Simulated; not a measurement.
A (111) superlattice of 4 double layers of ZnSe and 5 of HgS (both in the zinc blende type), in-plane lattice that of HgS; the cell holds Zn4Se4Hg5S5 (HgS held in this type, which need not be the stable form). The layers are 12.9 Å (ZnSe) and 17.3 Å (HgS) thick, and the averaged potential energy of an electron has a slope of -1.4 MV/cm × e in ZnSe.

The numbers are results of PBE (plane waves to 420 eV, PAW), not measurements. Scalar-relativistic, without spin–orbit coupling. At this level the superlattice has no gap, so free carriers can screen part of the fields, and the slopes need not be those of a gapped superlattice. Its k-point mesh 9×9×1, Fermi–Dirac width 0.01 eV.

Problem. What slope does periodicity ask of HgS, and what drop builds up across ZnSe?

Solution. The potential must return over a period, so the slope in HgS is −(-1.4) × 12.9 / 17.3 = +1.0 MV/cm × e if the steps at the two interfaces cancel; the supercell shows +1.1. The drop across ZnSe is 0.18 eV.
